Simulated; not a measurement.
**(Hf,La)(O,F)O: Hf₃LaFO₇**

A 24-atom cell of (Hf,La)(O,F)O started in the baddeleyite structure, site fractions Hf 0.750, La 0.250, O 0.750, F 0.250, short-range order -0.14 among the nearest mixed sites of the first mixed sublattice (0 is random, a negative value favours unlike neighbours), space group P1 at the end.

Levels used, each named beside its values: PBE (plane waves to 420 eV, PAW); PBE with spin-orbit coupling (plane waves to 420 eV, PAW). Geometries and values that name no level are of the first. Values not marked SOC have no spin–orbit coupling; PBE gaps are too small against experiment. Its k-point mesh 4×4×4, Fermi–Dirac width 0.01 eV.

- volume per atom = 12.70 Å³
- Hf–O bonds (within 1.22 times the sum of covalent radii) = 2.169 Å on average, from 1.984 to 2.442 (38)
- La–O bonds (within 1.22 times the sum of covalent radii) = 2.583 Å on average, from 2.345 to 3.191 (14)
- F–Hf bonds (within 1.22 times the sum of covalent radii) = 2.232 Å on average, from 2.225 to 2.242 (3)
- F–La bonds (within 1.22 times the sum of covalent radii) = 2.384 Å on average, from 2.341 to 2.436 (3)
- PBE gap over the mesh and listed points off it = 4.09 eV
- PBE+SOC gap over the mesh and listed points off it = 4.08 eV

```yaml
crystal:
  lattice:
    - [4.59854, -0.00719, 5.54331]
    - [-5.29728, 5.34257, -0.21794]
    - [-5.31450, -5.36122, -0.18685]
  atoms:
    - { symbol: Hf, position: [0.72638, 0.96002, 0.50586] }
    - { symbol: Hf, position: [0.72199, 0.45561, 0.97961] }
    - { symbol: La, position: [0.29063, 0.52139, 0.02517] }
    - { symbol: Hf, position: [0.30203, 0.03905, 0.54405] }
    - { symbol: Hf, position: [0.79144, 0.02198, 0.06744] }
    - { symbol: Hf, position: [0.77766, 0.50056, 0.53585] }
    - { symbol: Hf, position: [0.24087, 0.48278, 0.47761] }
    - { symbol: La, position: [0.23094, 0.97968, 0.97525] }
    - { symbol: O, position: [0.99482, 0.13853, 0.41343] }
    - { symbol: O, position: [0.97661, 0.61045, 0.89179] }
    - { symbol: O, position: [0.00366, 0.37410, 0.15694] }
    - { symbol: O, position: [0.01620, 0.85196, 0.59760] }
    - { symbol: O, position: [0.53682, 0.62665, 0.41525] }
    - { symbol: O, position: [0.53940, 0.10449, 0.86180] }
    - { symbol: O, position: [0.52728, 0.89072, 0.15440] }
    - { symbol: O, position: [0.49783, 0.38378, 0.63594] }
    - { symbol: O, position: [0.32018, 0.79720, 0.45040] }
    - { symbol: F, position: [0.31016, 0.28463, 0.84242] }
    - { symbol: O, position: [0.70304, 0.71655, 0.01158] }
    - { symbol: O, position: [0.63916, 0.18205, 0.51417] }
    - { symbol: O, position: [0.12619, 0.53235, 0.65512] }
    - { symbol: F, position: [0.18214, 0.09924, 0.23319] }
    - { symbol: O, position: [0.87529, 0.02878, 0.82592] }
    - { symbol: O, position: [0.66928, 0.41744, 0.22922] }
```
